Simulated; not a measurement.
Consider a 16-atom cell of Ga(As,N,Bi) started in the zinc blende structure, site fractions As 0.375, N 0.375, Bi 0.250, short-range order -0.08 among the nearest mixed sites (0 is random, a negative value favours unlike neighbours), space group Cm at the end. Its start:

```yaml
crystal:
  lattice:
    - [-0.02272, 5.40694, 5.48602]
    - [5.40693, -0.02272, 5.48602]
    - [5.57676, 5.57677, -0.19152]
  atoms:
    - { symbol: Ga, position: [0.02035, 0.02035, 0.93040] }
    - { symbol: Ga, position: [0.99815, 0.99814, 0.58603] }
    - { symbol: Ga, position: [0.04698, 0.53255, 0.90212] }
    - { symbol: Ga, position: [0.03174, 0.45833, 0.53287] }
    - { symbol: Ga, position: [0.53254, 0.04698, 0.90212] }
    - { symbol: Ga, position: [0.45833, 0.03174, 0.53287] }
    - { symbol: Ga, position: [0.50479, 0.50479, 0.98073] }
    - { symbol: Ga, position: [0.44853, 0.44853, 0.56420] }
    - { symbol: Bi, position: [0.11431, 0.11431, 0.16168] }
    - { symbol: N, position: [0.13540, 0.13540, 0.63639] }
    - { symbol: As, position: [0.11777, 0.62601, 0.12845] }
    - { symbol: N, position: [0.14549, 0.55786, 0.62582] }
    - { symbol: As, position: [0.62601, 0.11777, 0.12845] }
    - { symbol: N, position: [0.55786, 0.14550, 0.62582] }
    - { symbol: Bi, position: [0.63237, 0.63237, 0.15496] }
    - { symbol: As, position: [0.62936, 0.62936, 0.60709] }
```

These are PBE (plane waves to 420 eV, PAW) values and carry that method's errors. No spin–orbit coupling; with elements this heavy it can move edges by tenths of an eV. Its k-point mesh 4×4×4, Fermi–Dirac width 0.01 eV.

Problem. Predict the alloy's volume, bond lengths and gap.

Solution. The volume per atom comes out as 21.21 Å³, the As–Ga bonds is 2.550 Å on average, from 2.395 to 2.691 (12) and the Ga–N bonds comes out as 1.986 Å on average, from 1.911 to 2.187 (10). The Bi–Ga bonds is 2.771 Å on average, from 2.678 to 2.869 (8), the check of the structure type is not passed: over a tenth of the atoms count other neighbours than the ideal type within 1.2 times their shortest bond (scaled by covalent radii), so no mixing enthalpy is given and the PBE gap over the mesh and listed points off it comes out as closed or nearly so.
